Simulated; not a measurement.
Defect: Sr vacancy in orthorhombic SrSnO3, charge state -2. All values below come from PBE, PAW (plane waves to 420 eV).

Settings: 80 host sites, the relaxed PBE lattice, one k-point at (0.250, 0.250, 0.250), smearing 0.01 eV, spin-restricted, no image-charge correction. No zero-point or tunnelling terms. The charge state is imposed; whether it is stable for some Fermi level was not computed. Forms of the defect that were not tried may lie lower.

Barriers: single points on a 2×2×2 k-point mesh shifted by half a step at the bands' geometries.

The step: one Sr atom jumps into the vacancy from a nearby Sr site. Atoms about the jump, Cartesian Å from the middle of the jump, before and after:

```tsv
atom	x0	y0	z0	x1	y1	z1
Sr1	-1.43	0.00	1.37	1.43	0.00	-1.37
O2	-0.10	-1.84	0.31	0.09	-1.84	0.11
O3	-0.10	1.84	0.31	0.09	1.84	0.11
O4	-1.36	0.00	-1.87	-1.14	0.00	-1.94
O5	1.76	0.00	1.91	1.90	0.00	1.88
Sn6	1.65	2.02	1.40	1.66	2.01	1.44
Sn7	1.65	-2.02	1.40	1.66	-2.01	1.44
Sn8	-1.18	2.02	-1.45	-1.26	2.02	-1.42
Sn9	-1.18	-2.02	-1.45	-1.26	-2.02	-1.42
O10	3.00	-1.84	-0.14	2.92	-1.70	-0.22
O11	3.00	1.83	-0.14	2.92	1.70	-0.22
O12	-2.91	1.76	-0.22	-3.01	1.84	-0.34
O13	-2.91	-1.76	-0.22	-3.01	-1.84	-0.34
```

Q: Give the saddle-point geometry and the barrier.

A: 
```tsv
atom	x	y	z
Sr1	0.13	0.00	0.11
O2	0.09	-2.31	0.11
O3	0.09	2.31	0.11
O4	-1.20	0.00	-1.87
O5	1.74	0.00	1.90
Sn6	1.79	2.13	1.51
Sn7	1.79	-2.13	1.51
Sn8	-1.33	2.13	-1.54
Sn9	-1.33	-2.13	-1.54
O10	2.93	-1.64	-0.13
O11	2.94	1.64	-0.13
O12	-2.95	1.75	-0.30
O13	-2.95	-1.75	-0.30
```
It lies 3.15 eV above the start and 3.15 eV above the end. The saddle point's order was not checked, and it lies on a symmetry element of the cell, where a band can be held.
